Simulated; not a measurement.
Consider the formation energy of V_Pt in Pt (fcc, Fm-3m). Reaction: 31 Pt (fcc) → cell A.

Cell A: a supercell of 32 sites of Pt (fcc, Fm-3m) with one empty Pt site amid 12 Pt; spin state with PBE: run without spin, k-point mesh 5×5×5.
```xyz
31
Lattice="7.9440 0.0000 0.0000 0.0000 7.9440 0.0000 0.0000 0.0000 7.9440" Properties=species:S:1:pos:R:3 pbc="T T T"
Pt     0.0000     1.9389     1.9389
Pt     1.9389     0.0000     1.9389
Pt     1.9389     1.9389     0.0000
Pt     0.0000     0.0000     3.9720
Pt     0.0000     1.9389     6.0051
Pt     1.9389     0.0000     6.0051
Pt     1.9718     1.9718     3.9720
Pt     0.0000     3.9720     0.0000
Pt     0.0000     6.0051     1.9389
Pt     1.9718     3.9720     1.9718
Pt     1.9389     6.0051     0.0000
Pt     0.0000     3.9720     3.9720
Pt     0.0000     6.0051     6.0051
Pt     1.9718     3.9720     5.9722
Pt     1.9718     5.9722     3.9720
Pt     3.9720     0.0000     0.0000
Pt     3.9720     1.9718     1.9718
Pt     6.0051     0.0000     1.9389
Pt     6.0051     1.9389     0.0000
Pt     3.9720     0.0000     3.9720
Pt     3.9720     1.9718     5.9722
Pt     6.0051     0.0000     6.0051
Pt     5.9722     1.9718     3.9720
Pt     3.9720     3.9720     0.0000
Pt     3.9720     5.9722     1.9718
Pt     5.9722     3.9720     1.9718
Pt     6.0051     6.0051     0.0000
Pt     3.9720     3.9720     3.9720
Pt     3.9720     5.9722     5.9722
Pt     5.9722     3.9720     5.9722
Pt     5.9722     5.9722     3.9720
```

Reference: Pt (fcc, Fm-3m), 32 atoms in the cell, a perfect crystal on lattice vectors that match the other cells', k-point mesh 5×5×5 on the run's own vectors.

Computed with an electronic-structure code (plane waves, PAW), the program's default PAW set, cutoff 420 eV, 500 eV for r2SCAN. The structures are at rest with PBE, within the held lattices; other levels are single points on them. Neutral cells; Fermi-Dirac smearing of at most 0.10 eV in the solids, energies taken to zero width. The lattices are those relaxed with PBE, so at other levels the solids can be strained, which adds to the spread. Larger cells are relaxed from a start prepared with the learned potential CHGNet, on a coarser mesh till forces fall under 0.03 eV/Å, which some starts already meet. A dispersion term (D3(BJ), or D4 for r2SCAN) was computed beside these levels and is taken off wherever the name lacks it. Nuclei at rest; no vibrational terms. The structures are the rest points that the relaxations reached, not proven lowest. Spin-orbit coupling is left out. Values are for these cell sizes. Mesh and cell size may move defect energies by 0.1 eV or more. Cell A has symmetry Pm-3m and got no random move, so less symmetric positions, which may lie lower, weren't tried.

### Question
What is the computed value (r2SCAN)?

### Answer
0.98 eV, for 31 Pt (fcc) → cell A.

### Question
How does the value move with the functional and the dispersion term?

### Answer
| Functional | value (eV) | less r2SCAN |
|---|---|---|
| PBE+D3(BJ) | 1.56 | 0.58 |
| r2SCAN+D4 | 1.19 | 0.21 |

The levels span 0.58 eV, from r2SCAN (0.98) to PBE+D3(BJ) (1.56). This isn't the functional's effect alone: the D3(BJ) term raises the PBE value strongly, and the r2SCAN value of 0.98 eV has no dispersion term.

The program is a code for electronic structure.
